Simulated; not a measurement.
Defect migration in wurtzite BeO: O vacancy, charge state +2. The step: one O atom jumps into the vacancy from a nearby O site; the atom moves 2.71 Å along (0.33, -0.33, 0.50) of the unit cell; the moving atom starts with neighbours Be at 1.57, 2 Be at 1.66, Be at 1.71 Å and ends with Be at 1.57, Be at 1.65, 2 Be at 1.70 Å. DFT values are from the program (plane-wave PAW, 420 eV unless said) in a cell of 72 host sites, spin-restricted, static, with no finite-size correction. The charge state is imposed; whether it is stable for some Fermi level was not computed. Forms of the defect that were not tried may lie lower. For the PBE band: the saddle point's order was not checked, and it lies on a symmetry element of the cell, where a band can be held.

| Level | Forward barrier (eV) | Cost of the band or of the saddle's single point |
|---|---|---|
| CHGNet universal potential (has no charge state), its own band | 1.64 | - |
| PBE, the Γ point alone, band relaxed | 2.02 | around 3 core-minutes (rough) |
| PBE, a 2×2×2 k-point mesh shifted by half a step along c, same geometries | 2.16 | very roughly 25 core-seconds |
| r2SCAN at 500 eV, the Γ point alone, same geometries | … | around 19 core-seconds (rough) |

### Question
What belongs in the gaps?

### Answer

- r2SCAN at 500 eV, the Γ point alone, same geometries, Forward barrier (eV): 2.07

The program is a code for electronic structure.
